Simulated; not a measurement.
Base system: InSb in the zinc blende structure (space group F-43m, No. 216; a = 6.5191 Å).

Method: plane-wave PAW DFT at the PBEsol level (unnamed code 420 eV), scalar-relativistic without spin-orbit coupling.

Base values (PBEsol wrongly closes the small direct gap that real InSb has):

```
Quantity       Result
-------------  ------
Gap character  absent
```

Now apply this change: cell and atoms relaxed at a pressure of 22.5 GPa.

**Question.** What happens to the gap character?

**Answer.** The gap character changes from absent to indirect, Γ → a point along ⟨100⟩, about 0.9 Å⁻¹ from Γ.

Spin-orbit coupling, missing from the scalar runs, can matter with Sb. Load acts through the strain it causes; cell and atoms are relaxed under it. Stability against distortions was not tested. Real InSb turns to denser, metallic phases well below 22.5 GPa; those were not computed, so the compressed zinc blende cell is hypothetical and its gap is not that of InSb at this pressure. The final runs are not spin-polarised.
